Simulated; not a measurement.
SrO₂ (I4/mmm, No. 139; structure not from a measured cell), treated with PBE (plane waves, PAW).

Run with plane-wave cutoff 500 eV, 16×16×16 k mesh, Fermi–Dirac smearing 0.05 eV, scalar-relativistic PAW data made under PBE.

Computed at the level's own relaxed cell.

**Question.** Give the computed volume per atom, equilibrium lattice constant a, c axis length and band gap.

**Answer.** 
* **volume per atom**: 14.42 Å³/atom
* **equilibrium lattice constant a**: 3.564 Å
* **c axis length**: 6.814 Å
* **band gap**: 2.99 eV (on the SCF k mesh)

Note: the relaxation could not lower the start's symmetry, so the cell can be a saddle point above a distorted one.

Spin–orbit coupling is not included.

Computed values are for the static lattice.

It cost about 60 core-seconds (a rough figure) of CPU time.
